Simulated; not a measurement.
**Au: alloy series**

Start from Au in the fcc (Cu type) structure (space group Fm-3m, No. 225; a = 4.1572 Å).

The other end (x = 1) is Cu in the fcc (Cu type) structure (space group Fm-3m, No. 225): 11.96 Å³/atom, gap zero.

Cu replaces a fraction x of Au; each row is one arrangement (x, atoms in the cell, starting space group or random), fully relaxed.

The values are results of PBE, without spin-orbit coupling, not measurements.

Notes on the quantities. mixing energy: to 0.01 eV only: unlike meshes or grids.

| case | mixing energy | shortest interatomic distance | density |
|---|---|---|---|
| base | – | 2.940 Å | 18.21 g/cm³ |
| x(Cu) = 0.25, 4 atoms, C2/m | 0.00 eV/atom | 2.717 Å | 16.33 g/cm³ |
| x(Cu) = 0.333, 3 atoms, I4/mmm | -0.04 eV/atom | 2.714 Å | 15.81 g/cm³ |
| x(Cu) = 0.5, 4 atoms, I4_1/amd | -0.03 eV/atom | 2.724 Å | 14.31 g/cm³ |
| x(Cu) = 0.75, 4 atoms, Pm-3m | -0.04 eV/atom | 2.673 Å | 11.91 g/cm³ |

These are small ordered cells, not random alloys; other orderings at the same x differ. Stability against distortions was not tested. All final runs are without spin polarisation.
